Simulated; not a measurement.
A 96-atom cell of F on the C site in 4H silicon carbide, charge +1, off equilibrium (a step of a relaxation). Method: PBE, PAW (plane waves to 420 eV). 2×2×2 shifted k-points, no spin polarisation. The relaxation began from the geometry relaxed at the charge before, with small random moves. Other starts of this defect can end lower.

```
96
Lattice="9.282 0.000 0.000 0.000 10.718 0.000 0.000 0.000 10.129" Properties=species:S:1:pos:R:3 pbc="T T T"
Si     0.004    -0.275     5.158
Si    -0.003    -0.025    10.084
Si    -0.001     1.771     2.280
Si    -0.007     3.588     7.600
Si     1.548     0.880     7.600
Si     1.748     2.792     5.178
Si     1.553     2.688    10.098
Si     1.547     4.479     2.538
C     -0.011    -0.038     1.872
C      0.001     0.006     6.979
F     -0.024     1.666     4.063
C     -0.005     3.572     9.507
C      1.546     0.889     9.500
C      1.565     2.682     1.870
C      1.561     2.700     6.991
C      1.556     4.484     4.416
Si    -0.017     5.372     5.082
Si    -0.002     5.364    10.132
Si    -0.006     7.139     2.538
Si    -0.006     8.892     7.608
Si     1.549     6.245     7.601
Si     1.549     8.011     5.072
Si     1.550     8.026    10.133
Si     1.553     9.811     2.524
C      0.006     5.357     1.902
C     -0.004     5.357     6.957
C     -0.006     7.137     4.443
C     -0.005     8.911     9.499
C      1.545     6.248     9.506
C      1.546     8.032     1.908
C      1.549     8.028     6.965
C      1.539     9.816     4.435
Si     3.104     0.000     5.095
Si     3.092    -0.007    10.132
Si     3.081     1.783     2.516
Si     3.106     3.588     7.610
Si     4.635     0.892     7.610
Si     4.638     2.685     5.077
Si     4.636     2.682    10.138
Si     4.636     4.466     2.533
C      3.085    -0.008     1.909
C      3.089    -0.003     6.965
C      3.085     1.785     4.453
C      3.102     3.582     9.506
C      4.634     0.895     9.508
C      4.635     2.681     1.901
C      4.639     2.676     6.965
C      4.640     4.461     4.439
Si     3.105     5.371     5.071
Si     3.097     5.364    10.139
Si     3.095     7.144     2.540
Si     3.093     8.925     7.607
Si     4.634     6.260     7.609
Si     4.636     8.052     5.076
Si     4.637     8.039    10.137
Si     4.639     9.825     2.541
C      3.093     5.359     1.902
C      3.095     5.363     6.965
C      3.099     7.147     4.442
C      3.090     8.929     9.507
C      4.635     6.257     9.511
C      4.642     8.044     1.908
C      4.638     8.047     6.971
C      4.635     9.835     4.449
Si     6.187     0.006     5.094
Si     6.183    -0.003    10.131
Si     6.185     1.770     2.532
Si     6.166     3.584     7.614
Si     7.728     0.889     7.618
Si     7.528     2.800     5.172
Si     7.719     2.685    10.101
Si     7.721     4.461     2.523
C      6.189     0.004     1.907
C      6.187     0.002     6.969
C      6.180     1.774     4.438
C      6.169     3.580     9.506
C      7.729     0.894     9.494
C      7.704     2.694     1.877
C      7.717     2.689     7.007
C      7.744     4.481     4.435
Si     6.163     5.377     5.079
Si     6.180     5.360    10.135
Si     6.182     7.145     2.538
Si     6.183     8.931     7.604
Si     7.728     6.250     7.607
Si     7.720     8.024     5.070
Si     7.727     8.023    10.131
Si     7.731     9.818     2.511
C      6.185     5.359     1.909
C      6.176     5.364     6.972
C      6.177     7.147     4.446
C      6.188     8.930     9.507
C      7.733     6.245     9.506
C      7.732     8.026     1.903
C      7.728     8.033     6.968
C      7.721     9.812     4.450
```

Task: Which atoms (counted from 1) feel the largest forces, and how much energy is released by the end of this relaxation?

Result: 
```json
[
 {"atom": "C32", "Fx": "0.81", "Fy": "-0.21", "Fz": "-0.13", "size (eV/Å)": "0.84"},
 {"atom": "Si1", "Fx": "-0.32", "Fy": "0.60", "Fz": "0.39", "size (eV/Å)": "0.78"},
 {"atom": "C43", "Fx": "0.36", "Fy": "-0.40", "Fz": "-0.54", "size (eV/Å)": "0.76"},
 {"atom": "Si6", "Fx": "-0.59", "Fy": "0.41", "Fz": "-0.14", "size (eV/Å)": "0.73"}
]
```
Relaxation lowers the energy by 0.39 eV.
